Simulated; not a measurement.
Defect: interstitial O in Nb2O5 (C2/c), charge state -2. Calculation: PBE, PAW (plane waves to 420 eV).

The input:

Input:
```yaml
crystal:
  lattice:
    - [12.87998513, 0.0, 0.07873798]
    - [0.0, 9.89126002, 0.0]
    - [-2.74261106, 0.0, 10.94680396]
  atoms:
    - { symbol: Nb, position: [0.3779185, 0.3581712, 0.1300411] }
    - { symbol: Nb, position: [0.3595107, 0.3713319, 0.6273529] }
    - { symbol: Nb, position: [0.3601562, 0.8714819, 0.125065] }
    - { symbol: Nb, position: [0.3591871, 0.8661465, 0.6265467] }
    - { symbol: Nb, position: [0.1429772, 0.3771811, 0.376634] }
    - { symbol: Nb, position: [0.1415913, 0.3765185, 0.8779275] }
    - { symbol: Nb, position: [0.1392569, 0.8732504, 0.3756525] }
    - { symbol: Nb, position: [0.1386969, 0.8781688, 0.8768704] }
    - { symbol: Nb, position: [0.1405395, 0.1204406, 0.1268312] }
    - { symbol: Nb, position: [0.139793, 0.1189495, 0.6256711] }
    - { symbol: Nb, position: [0.143322, 0.6152612, 0.1240956] }
    - { symbol: Nb, position: [0.1400967, 0.6196728, 0.6271896] }
    - { symbol: Nb, position: [0.3546459, 0.1235555, 0.3772745] }
    - { symbol: Nb, position: [0.3583309, 0.127792, 0.8747894] }
    - { symbol: Nb, position: [0.3598175, 0.6246733, 0.3726287] }
    - { symbol: Nb, position: [0.3576913, 0.6278361, 0.8783965] }
    - { symbol: O, position: [0.205858, 0.4592486, 0.0672507] }
    - { symbol: O, position: [0.205109, 0.4640213, 0.565255] }
    - { symbol: O, position: [0.2058963, 0.9652831, 0.0638477] }
    - { symbol: O, position: [0.2009578, 0.9606131, 0.5656974] }
    - { symbol: O, position: [0.2947596, 0.2850768, 0.4376408] }
    - { symbol: O, position: [0.2909527, 0.2812581, 0.9382906] }
    - { symbol: O, position: [0.2940174, 0.7801374, 0.4360313] }
    - { symbol: O, position: [0.2969135, 0.7878856, 0.9374491] }
    - { symbol: O, position: [0.2998197, 0.2125897, 0.1870632] }
    - { symbol: O, position: [0.2948088, 0.2136127, 0.6855107] }
    - { symbol: O, position: [0.2951453, 0.7167378, 0.1864098] }
    - { symbol: O, position: [0.2938429, 0.7094341, 0.6868158] }
    - { symbol: O, position: [0.2007609, 0.0322503, 0.3131852] }
    - { symbol: O, position: [0.2057844, 0.0353063, 0.8148229] }
    - { symbol: O, position: [0.2064472, 0.5329824, 0.3129727] }
    - { symbol: O, position: [0.204097, 0.5342273, 0.8153797] }
    - { symbol: O, position: [0.0043428, 0.4512757, 0.37515] }
    - { symbol: O, position: [0.0006164, 0.4461603, 0.8755768] }
    - { symbol: O, position: [-0.0006525, 0.9469137, 0.374486] }
    - { symbol: O, position: [-0.0007403, 0.945919, 0.8718903] }
    - { symbol: O, position: [-0.0003974, 0.052677, 0.1226791] }
    - { symbol: O, position: [-0.0019805, 0.0536807, 0.6221998] }
    - { symbol: O, position: [0.0014142, 0.5530457, 0.1249291] }
    - { symbol: O, position: [-0.0014399, 0.5519422, 0.6240185] }
    - { symbol: O, position: [0.1107933, 0.2213201, 0.4864798] }
    - { symbol: O, position: [0.1086391, 0.2211947, 0.9875125] }
    - { symbol: O, position: [0.1087553, 0.7192995, 0.4866301] }
    - { symbol: O, position: [0.1128153, 0.7199905, 0.9852767] }
    - { symbol: O, position: [0.3931819, 0.0303621, 0.0163504] }
    - { symbol: O, position: [0.3804062, 0.0216333, 0.516613] }
    - { symbol: O, position: [0.3755987, 0.5390142, 0.0219029] }
    - { symbol: O, position: [0.3899132, 0.5259209, 0.5138175] }
    - { symbol: O, position: [0.3923862, 0.4726809, 0.2536766] }
    - { symbol: O, position: [0.3889079, 0.4694815, 0.7683444] }
    - { symbol: O, position: [0.3901916, 0.9727222, 0.2656571] }
    - { symbol: O, position: [0.386594, 0.9650473, 0.7667474] }
    - { symbol: O, position: [0.1120928, 0.2765252, 0.2365832] }
    - { symbol: O, position: [0.1107689, 0.2759317, 0.7378545] }
    - { symbol: O, position: [0.1103856, 0.7737896, 0.2364259] }
    - { symbol: O, position: [0.1110637, 0.7766313, 0.7369715] }
    - { symbol: Nb, position: [0.859045, 0.125201, 0.1230794] }
    - { symbol: Nb, position: [0.8565473, 0.1235514, 0.6187076] }
    - { symbol: Nb, position: [0.8599077, 0.6209185, 0.1255874] }
    - { symbol: Nb, position: [0.8581718, 0.6239902, 0.6217695] }
    - { symbol: Nb, position: [0.6296457, 0.1437183, 0.3663214] }
    - { symbol: Nb, position: [0.6415449, 0.1282886, 0.872864] }
    - { symbol: Nb, position: [0.6402212, 0.6297068, 0.3729121] }
    - { symbol: Nb, position: [0.6403247, 0.6246412, 0.880063] }
    - { symbol: Nb, position: [0.6340137, 0.361085, 0.1295954] }
    - { symbol: Nb, position: [0.6405931, 0.3745299, 0.6244269] }
    - { symbol: Nb, position: [0.6410027, 0.874372, 0.1252769] }
    - { symbol: Nb, position: [0.6411828, 0.8752269, 0.6198808] }
    - { symbol: Nb, position: [0.8630747, 0.3833876, 0.3735757] }
    - { symbol: Nb, position: [0.859342, 0.3803565, 0.8723024] }
    - { symbol: Nb, position: [0.8571395, 0.8839866, 0.3729882] }
    - { symbol: Nb, position: [0.8555044, 0.8763466, 0.8737413] }
    - { symbol: O, position: [0.7024299, 0.2121145, 0.0603256] }
    - { symbol: O, position: [0.7028498, 0.2189089, 0.5566092] }
    - { symbol: O, position: [0.7083886, 0.7211314, 0.0650818] }
    - { symbol: O, position: [0.7037193, 0.714801, 0.5603479] }
    - { symbol: O, position: [0.7921899, 0.0406447, 0.4308517] }
    - { symbol: O, position: [0.7963227, 0.0365366, 0.9348009] }
    - { symbol: O, position: [0.7953916, 0.5370394, 0.4337731] }
    - { symbol: O, position: [0.8018035, 0.5395319, 0.9336948] }
    - { symbol: O, position: [0.7982377, 0.4660236, 0.1863131] }
    - { symbol: O, position: [0.7947182, 0.466308, 0.6841363] }
    - { symbol: O, position: [0.794441, 0.968666, 0.1859098] }
    - { symbol: O, position: [0.7954532, 0.965223, 0.6811376] }
    - { symbol: O, position: [0.7196212, 0.2828491, 0.314148] }
    - { symbol: O, position: [0.7046209, 0.2864055, 0.8127665] }
    - { symbol: O, position: [0.7047625, 0.785463, 0.312604] }
    - { symbol: O, position: [0.7069374, 0.7851165, 0.8148416] }
    - { symbol: O, position: [0.496108, 0.1889624, 0.4102126] }
    - { symbol: O, position: [0.4968857, 0.1840736, 0.8529266] }
    - { symbol: O, position: [0.500023, 0.6979764, 0.3733871] }
    - { symbol: O, position: [0.4993489, 0.6939025, 0.8771176] }
    - { symbol: O, position: [0.4848236, 0.320443, 0.0241737] }
    - { symbol: O, position: [0.5012358, 0.3070297, 0.6286566] }
    - { symbol: O, position: [0.5004537, 0.8030003, 0.1245997] }
    - { symbol: O, position: [0.5006956, 0.8050434, 0.6242223] }
    - { symbol: O, position: [0.6095914, 0.4731084, 0.4831753] }
    - { symbol: O, position: [0.6222592, 0.483498, 0.9966494] }
    - { symbol: O, position: [0.6107805, 0.9743499, 0.4804768] }
    - { symbol: O, position: [0.6103625, 0.9746666, 0.9849575] }
    - { symbol: O, position: [0.8885289, 0.2783119, 0.011931] }
    - { symbol: O, position: [0.8918634, 0.280173, 0.5121655] }
    - { symbol: O, position: [0.8926615, 0.7794342, 0.013998] }
    - { symbol: O, position: [0.8878122, 0.7808171, 0.5123441] }
    - { symbol: O, position: [0.8950728, 0.2256019, 0.2620763] }
    - { symbol: O, position: [0.8869924, 0.2238451, 0.7589323] }
    - { symbol: O, position: [0.8895219, 0.7252725, 0.2631973] }
    - { symbol: O, position: [0.8904388, 0.7233242, 0.7614985] }
    - { symbol: O, position: [0.6088205, 0.0244465, 0.2384723] }
    - { symbol: O, position: [0.6144709, 0.0272897, 0.7327069] }
    - { symbol: O, position: [0.6118847, 0.5226315, 0.2348049] }
    - { symbol: O, position: [0.611119, 0.5284064, 0.7366119] }
    - { symbol: O, position: [0.5289943, 0.2700133, 0.2294037] }
  symmetry: { detect: false }
basis:
  ecutwfc: 420
  ecutrho_ratio: 4
  xc_grid: 2
kpoints:
  mp_grid: { grid: [1, 1, 1] }
hamiltonian:
  xc: pbe
  dispersion: none
  pseudopotentials: { kind: paw }
total_charge: -2
scf:
  occupations: { method: fermi_dirac, width: 0.01 }
  n_extra_bands: 30
  lower_state_search: "off"
relax:
  f_tol: 0.025
  max_steps: 70
  adjacent_minimum: "off"
  escape_saddle: false
output:
  forces: true
```

Output (shortened: later set-up and iteration lines, positions, band rows cut):

```
Relaxation: its limit of steps is 70 (relax.max_steps)
WARN dft: RAYON_NUM_THREADS=4 ignored (pool sized by the plan → 4); use --threads N
Pseudopotentials: kind: paw
Pseudopotential: Nb, paw, valence charge 13
Pseudopotential: O, paw, valence charge 6
Functional definition: PBE
Crystal: 113 atoms, lattice volume = 1396.751 Å³
Basis set: ecut = 420 eV, 27251 PW (Γ), exchange–correlation on 180×144×160 points (8 copies of the dense FFT grid, shifted against one another)
Bands: 482, of which v1, the nominal top of the filled ones, is band 452 counted from 1 (451 counted from 0)
Symmetry: 1 space group operations
k-points: 1
Initial density: superposition of atomic densities (neutral atoms scaled as one to the charged cell's electrons …
Initial wavefunctions: pseudopotential atomic-orbital guess
Eigensolver: davidson (1 slots, one band per worker (no LLC map))
Functional: x = pbe(κ = 0.804, μ = 0.2195149727645171), c = pbe(β = 0.06672455060314922)
SCF iter   1: F=—  HF=-191710.288835 eV  |F-HF|=—  |Δ(HF+E_count)|=         —  Δρ=6.81e-3  dr2=6.28e-1  ethr=1.77e-3  ⟨swp⟩=6.0  Hψ=1772  notcnv=0
all-band conjugate gradients solve this SCF's bands
preconditioner: auto → Resta (q_TF=auto, 2.537 Å⁻¹)
SCF iter   2: F=—  HF=-191710.218057 eV  |F-HF|=—  |Δ(HF+E_count)|=   7.08e-2  Δρ=3.21e-3  dr2=1.14e-1  ethr=6.95e-5  ⟨swp⟩=2.0  Hψ=933  notcnv=0  defer=24
SCF iter   3: F=—  HF=-191710.207691 eV  |F-HF|=—  |Δ(HF+E_count)|=   1.04e-2  Δρ=1.52e-3  dr2=3.93e-2  ethr=1.26e-5  ⟨swp⟩=2.0  Hψ=709  notcnv=0  defer=24
SCF iter   4: F=—  HF=-191710.204796 eV  |F-HF|=—  |Δ(HF+E_count)|=   2.90e-3  Δρ=4.97e-4  dr2=4.98e-3  ethr=4.35e-6  ⟨swp⟩=2.0  Hψ=885  notcnv=0  defer=24
SCF iter   5: F=—  HF=-191710.203660 eV  |F-HF|=—  |Δ(HF+E_count)|=   1.14e-3  Δρ=2.98e-4  dr2=1.65e-3  ethr=5.51e-7  ⟨swp⟩=2.0  Hψ=727  notcnv=0  defer=24
SCF iter   6: F=—  HF=-191710.203533 eV  |F-HF|=—  |Δ(HF+E_count)|=   1.27e-4  Δρ=1.05e-4  dr2=1.86e-4  ethr=1.83e-7  ⟨swp⟩=2.0  Hψ=703  notcnv=0  defer=24
SCF iter   7: F=—  HF=-191710.203577 eV  |F-HF|=—  |Δ(HF+E_count)|=   4.41e-5  Δρ=7.90e-5  dr2=1.03e-4  ethr=2.05e-8  ⟨swp⟩=2.0  Hψ=720  notcnv=0  defer=24
SCF iter   8: F=-191710.203583 eV  HF=-191710.203580 eV  |F-HF|=2.67e-6  |Δ(HF+E_count)|=   3.23e-6  Δρ=1.97e-5  dr2=6.53e-6  ethr=1.73e-9  ⟨swp⟩=3.0  Hψ=1621  notcnv=0
SCF 1 converged in 8 iterations: F = -191710.203583 eV  dr2 = 6.53e-6
relax step   1: F+E_penalty+E_count = -191710.20358281 eV  Δ(F+E_penalty+E_count) = +0.000e0 eV  max|allowed force component| = 2.340e0 eV/Å  Δτ_max = 0.0000 Å  (8 SCF iters, dr2 threshold 1.56e-5 eV, accepted)
density extrapolation: transplant  |δρ|_rms = 5.645e-2 e/Å³  SAD shift = 1.065e-1 e/Å³
SCF 2 converged in 7 iterations: F = -191711.041980 eV  dr2 = 2.96e-5
relax step   2: F+E_penalty+E_count = -191711.04197958 eV  Δ(F+E_penalty+E_count) = -8.384e-1 eV  max|allowed force component| = 6.603e-1 eV/Å  Δτ_max = 0.1741 Å  (7 SCF iters, dr2 threshold 1.00e-4 eV, accepted)
density extrapolation: transplant  |δρ|_rms = 5.675e-2 e/Å³  SAD shift = 3.000e-2 e/Å³
SCF 3 converged in 6 iterations: F = -191711.164533 eV  dr2 = 1.84e-5
relax step   3: F+E_penalty+E_count = -191711.16453273 eV  Δ(F+E_penalty+E_count) = -1.226e-1 eV  max|allowed force component| = 3.168e-1 eV/Å  Δτ_max = 0.0494 Å  (6 SCF iters, dr2 threshold 2.72e-5 eV, accepted)
density extrapolation: transplant  |δρ|_rms = 5.683e-2 e/Å³  SAD shift = 1.162e-1 e/Å³
SCF 4 converged in 9 iterations: F = -191711.136363 eV  dr2 = 1.27e-6
relax step   4: F+E_penalty+E_count = -191711.13636342 eV  Δ(F+E_penalty+E_count) = +2.817e-2 eV  max|allowed force component| = 4.433e-1 eV/Å  Δτ_max = 0.2000 Å  (9 SCF iters, dr2 threshold 7.99e-6 eV, rejected (line search))
density extrapolation: transplant  |δρ|_rms = 5.693e-2 e/Å³  SAD shift = 6.449e-2 e/Å³
SCF 5 converged in 11 iterations: F = -191711.263357 eV  dr2 = 2.74e-8
relax step   5: F+E_penalty+E_count = -191711.26335662 eV  Δ(F+E_penalty+E_count) = -9.882e-2 eV  max|allowed force component| = 1.046e-1 eV/Å  Δτ_max = 0.0920 Å  (11 SCF iters, accepted)
density extrapolation: transplant  |δρ|_rms = 5.688e-2 e/Å³  SAD shift = 5.759e-2 e/Å³
SCF 6 converged in 9 iterations: F = -191711.276937 eV  dr2 = 2.80e-7
relax step   6: F+E_penalty+E_count = -191711.27693699 eV  Δ(F+E_penalty+E_count) = -1.358e-2 eV  max|allowed force component| = 1.651e-1 eV/Å  Δτ_max = 0.1000 Å  (9 SCF iters, dr2 threshold 1.19e-6 eV, accepted)
density extrapolation: transplant  |δρ|_rms = 5.690e-2 e/Å³  SAD shift = 8.769e-3 e/Å³
SCF 7 converged in 7 iterations: F = -191711.286475 eV  dr2 = 3.71e-7
relax step   7: F+E_penalty+E_count = -191711.28647517 eV  Δ(F+E_penalty+E_count) = -9.538e-3 eV  max|allowed force component| = 8.674e-2 eV/Å  Δτ_max = 0.0157 Å  (7 SCF iters, dr2 threshold 2.97e-6 eV, accepted)
density extrapolation: transplant  |δρ|_rms = 5.689e-2 e/Å³  SAD shift = 2.475e-2 e/Å³
SCF 8 converged in 7 iterations: F = -191711.284720 eV  dr2 = 8.65e-7
relax step   8: F+E_penalty+E_count = -191711.28472022 eV  Δ(F+E_penalty+E_count) = +1.755e-3 eV  max|allowed force component| = 1.513e-1 eV/Å  Δτ_max = 0.0469 Å  (7 SCF iters, dr2 threshold 2.08e-6 eV, rejected (line search))
density extrapolation: transplant  |δρ|_rms = 5.690e-2 e/Å³  SAD shift = 1.534e-2 e/Å³
SCF 9 converged in 9 iterations: F = -191711.290543 eV  dr2 = 1.74e-8
relax step   9: F+E_penalty+E_count = -191711.29054255 eV  Δ(F+E_penalty+E_count) = -4.067e-3 eV  max|allowed force component| = 4.755e-2 eV/Å  Δτ_max = 0.0225 Å  (9 SCF iters, accepted)
density extrapolation: transplant  |δρ|_rms = 5.689e-2 e/Å³  SAD shift = 5.216e-2 e/Å³
SCF 10 converged in 10 iterations: F = -191711.284266 eV  dr2 = 5.11e-8
relax step  10: F+E_penalty+E_count = -191711.28426571 eV  Δ(F+E_penalty+E_count) = +6.277e-3 eV  max|allowed force component| = 1.625e-1 eV/Å  Δτ_max = 0.0880 Å  (10 SCF iters, rejected (line search))
density extrapolation: transplant  |δρ|_rms = 5.693e-2 e/Å³  SAD shift = 3.165e-2 e/Å³
SCF 11 converged in 9 iterations: F = -191711.293234 eV  dr2 = 6.58e-8
relax step  11: F+E_penalty+E_count = -191711.29323369 eV  Δ(F+E_penalty+E_count) = -2.691e-3 eV  max|allowed force component| = 2.967e-2 eV/Å  Δτ_max = 0.0387 Å  (9 SCF iters, accepted)
density extrapolation: transplant  |δρ|_rms = 5.690e-2 e/Å³  SAD shift = 9.607e-3 e/Å³
SCF 12 converged in 8 iterations: F = -191711.292891 eV  dr2 = 7.76e-8
relax step  12: F+E_penalty+E_count = -191711.29289081 eV  Δ(F+E_penalty+E_count) = +3.429e-4 eV  max|allowed force component| = 4.655e-2 eV/Å  Δτ_max = 0.0119 Å  (8 SCF iters, rejected (line search))
density extrapolation: transplant  |δρ|_rms = 5.691e-2 e/Å³  SAD shift = 6.423e-3 e/Å³
SCF 13 converged in 8 iterations: F = -191711.293961 eV  dr2 = 4.15e-8
relax step  13: F+E_penalty+E_count = -191711.29396125 eV  Δ(F+E_penalty+E_count) = -7.276e-4 eV  max|allowed force component| = 1.303e-2 eV/Å  Δτ_max = 0.0058 Å  (8 SCF iters, accepted)
SCF converged after 8 iterations
Free energy (F): -191711.293961 eV
Harris-Foulkes:  -191711.293961 eV  (|F-HF|=2.06e-8)
Internal energy: -191711.293961 eV  (E = F + TS)
E sigma→0 (E₀):  -191711.293961 eV
Fermi energy:    9.567763 eV
--- Per-component energies (eV) ---
  E_band       = -6124.645204
  E_kinetic    = 26769.073971
  E_local      = -62223.604081  (includes V_loc(G=0)·N_el)
  E_nonlocal   = 7560.627412
  E_hartree    = 21234.850661
  E_xc         = -11593.315827
  E_vxc        = -14433.327954  (∫ρ·V_xc dr)
  E_paw        = -111098.507188  (= ΣΔE_a)
  E_vpaw       = -6267.315892  (= ΣTr[D̂ρ^β])
  E_aug_tail   = 0.199222  (compensation charges beyond the density's cutoff)
  E_ewald      = -62360.618131
  E_smearing   = -0.000000  (= −TS)
  E_closure    = 0.000000  (closes the sum)
  E_deformation_potential = -33.011797  (in the stress; not in F)
  Σ components = -191711.293961   (vs F -191711.293961, Δ=0.00e0)
  [band-id]    e_kinetic+e_local+e_nonlocal+2·e_hartree+e_vxc+e_vpaw+e_augmentation_tail = -6124.646000   (vs E_band -6124.645204, Δ=-7.96e-4)
--- Forces (eV/Å), atoms counted from 1 ---
  atom   1  Nb    -0.00398982    -0.00226936    -0.00163248
  atom   2  Nb    -0.00097984    -0.00398127     0.00080301
  atom   3  Nb    -0.00301855     0.00437840    -0.00234302
  atom   4  Nb    -0.00425151     0.00378155    -0.00107267
  atom   5  Nb     0.00523469    -0.00085848    -0.00325057
  atom   6  Nb     0.00089345    -0.00323311    -0.00690270
  atom   7  Nb    -0.00316518     0.00355659     0.00532820
  atom   8  Nb    -0.00013264     0.00464707    -0.00295426
  atom   9  Nb     0.00508057     0.00283704    -0.00189491
  atom  10  Nb     0.00594827    -0.00124699     0.00376324
  atom  11  Nb    -0.00179730     0.00159500    -0.00107923
  atom  12  Nb     0.00076685    -0.00002062     0.00540630
  atom  13  Nb    -0.00045309    -0.00171918    -0.00220446
  atom  14  Nb    -0.00196547    -0.00016518    -0.00553273
  atom  15  Nb    -0.00279918    -0.00357472     0.00446832
  atom  16  Nb    -0.01065254     0.00609640    -0.01302785
  atom  17  O     -0.00034511     0.00025684    -0.00094591
  atom  18  O     -0.00088986     0.00021745    -0.00087656
  atom  19  O     -0.00060803     0.00133257     0.00215570
  atom  20  O      0.00198661    -0.00296904    -0.00056393
  atom  21  O     -0.00037744     0.00010353     0.00048949
  atom  22  O     -0.00438262     0.00487910     0.00274782
  atom  23  O      0.00017452    -0.00059442    -0.00015475
  atom  24  O      0.00265991    -0.00321700     0.00021540
  atom  25  O      0.00011756     0.00010480     0.00141598
  atom  26  O      0.00223159     0.00263775    -0.00041769
  atom  27  O      0.00012156    -0.00099175     0.00044420
  atom  28  O      0.00040023     0.00144061    -0.00038194
  atom  29  O     -0.00201175    -0.00027646    -0.00222766
  atom  30  O     -0.00176959    -0.00193671     0.00146363
  atom  31  O     -0.00037866    -0.00070109    -0.00070595
  atom  32  O     -0.00019784    -0.00072150     0.00112273
  atom  33  O     -0.00422402     0.00013590    -0.00059519
  atom  34  O      0.00302131     0.00204186    -0.00073166
  atom  35  O      0.00173821    -0.00301779     0.00091152
  atom  36  O     -0.00046761    -0.00109295     0.00096979
  atom  37  O      0.00146287    -0.00123996    -0.00164040
  atom  38  O     -0.00341325    -0.00228897     0.00003801
  atom  39  O      0.00091349    -0.00087143     0.00023081
  atom  40  O      0.00009226    -0.00064471    -0.00075092
  atom  41  O      0.00046514     0.00361480    -0.00485257
  atom  42  O     -0.00142930    -0.00359473     0.00536045
  atom  43  O     -0.00018832     0.00300974    -0.00443495
  atom  44  O     -0.00080214    -0.00262403     0.00287755
  atom  45  O     -0.00023944    -0.00447079     0.00665359
  atom  46  O      0.00023882    -0.00124265     0.00091190
  atom  47  O      0.00076565    -0.00594027     0.00689297
  atom  48  O      0.00126694     0.00416096    -0.00563903
  atom  49  O     -0.00068592     0.00312758     0.00182354
  atom  50  O     -0.00036342     0.00327971     0.00468307
  atom  51  O     -0.00042540    -0.00066860     0.00049715
  atom  52  O      0.00085118    -0.00471024    -0.00579815
  atom  53  O      0.00064753    -0.00018976     0.00014566
  atom  54  O      0.00089388     0.00249546     0.00450658
  atom  55  O      0.00034598    -0.00206711    -0.00337902
  atom  56  O     -0.00016311    -0.00133815    -0.00032912
  atom  57  Nb    -0.00528543    -0.00388279    -0.00222595
  atom  58  Nb    -0.00524020     0.01005747     0.00293209
  atom  59  Nb    -0.00056694     0.00639472    -0.00452616
  atom  60  Nb    -0.00559858    -0.00449258     0.00676917
  atom  61  Nb     0.00267405     0.01041403    -0.00238512
  atom  62  Nb     0.00677200     0.00780878     0.00200359
  atom  63  Nb    -0.00066072    -0.00265031     0.00523961
  atom  64  Nb     0.01204525     0.00816066    -0.00392987
  atom  65  Nb    -0.00097187    -0.00169796     0.00107518
  atom  66  Nb     0.00414526    -0.01111564     0.00310200
  atom  67  Nb     0.00422299     0.00333448    -0.00392224
  atom  68  Nb    -0.00184895    -0.00866488     0.00861280
  atom  69  Nb    -0.00912168    -0.00857196     0.00323557
  atom  70  Nb    -0.00418211    -0.00006816    -0.01182533
  atom  71  Nb     0.00275767     0.00334317     0.00046147
  atom  72  Nb     0.00132929    -0.00019005     0.00384275
  atom  73  O     -0.00439526     0.00737520     0.00530900
  atom  74  O      0.00076085    -0.00310928    -0.00354291
  atom  75  O     -0.00234919     0.00010786    -0.00084790
  atom  76  O     -0.00428968     0.00426297    -0.00120883
  atom  77  O      0.00083949    -0.00200665    -0.00037891
  atom  78  O      0.00409345    -0.00437904    -0.00076155
  atom  79  O     -0.00102766     0.00078421    -0.00312700
  atom  80  O     -0.00658666     0.00300862     0.00013179
  atom  81  O     -0.00379642    -0.00406180    -0.00054112
  atom  82  O      0.00259799     0.00381537    -0.00136385
  atom  83  O      0.00079903     0.00123685    -0.00095602
  atom  84  O     -0.00344557    -0.00443103     0.00080553
  atom  85  O      0.00362889     0.00097244     0.00046393
  atom  86  O     -0.00164806    -0.00096299     0.00121086
  atom  87  O     -0.00037564    -0.00221560     0.00078059
  atom  88  O     -0.00178727    -0.00406708     0.00108999
  atom  89  O      0.00476869     0.00435964     0.01004163
  atom  90  O     -0.00027468     0.00225608    -0.00068970
  atom  91  O      0.00382179     0.00190675    -0.00009616
  atom  92  O      0.00880786     0.00217972     0.00094772
  atom  93  O      0.00517384    -0.00029009     0.00406068
  atom  94  O     -0.00225750    -0.00090383     0.00101257
  atom  95  O      0.00102549    -0.00376241    -0.00005479
  atom  96  O      0.00032965     0.00043727    -0.00006225
  atom  97  O      0.00103059     0.00936626    -0.00929930
  atom  98  O     -0.00146417    -0.00398373     0.00441455
  atom  99  O     -0.00074960     0.00440639    -0.00911077
  atom 100  O     -0.00174053    -0.00539996     0.00380061
  atom 101  O     -0.00110488    -0.00589273     0.00803457
  atom 102  O      0.00223113     0.00628637    -0.00534047
  atom 103  O     -0.00040218     0.00150814    -0.00314430
  atom 104  O      0.00135827     0.00127998    -0.00079715
  atom 105  O      0.00149775     0.00336530     0.00164805
  atom 106  O      0.00096510    -0.00477012    -0.00559698
  atom 107  O      0.00080175    -0.00128668     0.00092863
  atom 108  O     -0.00033667     0.00149816     0.00161967
  atom 109  O      0.00283377    -0.00333872    -0.00074624
  atom 110  O      0.00073987    -0.00668353    -0.00883831
  atom 111  O     -0.00047522    -0.00509291    -0.00078869
  atom 112  O     -0.00256511     0.00716144     0.00860560
  atom 113  O      0.01071527    -0.00440804     0.00397955
  max |Σ_I F_I| component: 5.83e-5 eV/Å
--- Band table ---
  band table: none
--- Relaxed structure (13 steps of the walk, 9 accepted, 0 SCFs on fresh bases) ---
  F+E_penalty+E_count = -191711.29396125 eV   max|allowed force component| = 1.303e-2 eV/Å
```
